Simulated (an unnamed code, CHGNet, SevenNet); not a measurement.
**ZrSiO4 (I4₁/amd, No. 141): lattice parameter c by level of theory**

No measured value is used here.

| level (code) | value (Å) |
|---|---|
| CHGNet-r²SCAN | 6.006 |
| SevenNet-0 | 6.039 |
| SevenNet-l3i5 | 6.042 |
| LDA (unnamed code) | 5.935 |
| PBE (unnamed code) | 6.024 |
| PBEsol (unnamed code) | 5.977 |
| PBE-D3(BJ) (unnamed code) | 6.006 |
| PBE-D4 (unnamed code) | 6.007 |
| r²SCAN (unnamed code) | 5.989 |
| r²SCAN-D4 (unnamed code) | 5.981 |
| r²SCAN+rVV10 (unnamed code) | 5.984 |

The unnamed code's density-functional and Hartree–Fock values are scalar-relativistic unless marked +SOC, with PAW data made under PBE.

Machine-learned potentials (CHGNet-r²SCAN, SevenNet-0, SevenNet-l3i5) are trained on DFT data: a solid inside that data is no test of them.

The unnamed code is a quantum-chemistry and plane-wave program.
